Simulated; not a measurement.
**A computed series for BiOF: pressure series**

Start from BiOF (space group P4/nmm, No. 129; a = 3.801 Å, c = 6.241 Å).

Cell and atoms are relaxed at each pressure.

All numbers come from PBE, spin-orbit coupling left out.

| change | lattice parameter a | c/a ratio |
|---|---|---|
| base | 7.182 bohr | 1.642 |
| pressure −2 GPa | 7.228 bohr | 1.648 |
| pressure −1 GPa | 7.205 bohr | 1.644 |
| pressure 3 GPa | 7.115 bohr | 1.639 |
| pressure 7 GPa | 7.036 bohr | 1.637 |
| pressure 15 GPa | (withheld) | 1.638 |
| pressure 30 GPa | 6.719 bohr | 1.638 |
| pressure 50 GPa | 6.548 bohr | 1.634 |

Task: What belongs in the blanks?

Result: 
- pressure 15 GPa, lattice parameter a: 6.903 bohr

Load acts through the strain it causes; cell and atoms are relaxed under it. Stability against distortions was not tested. No other phases were tried under pressure.
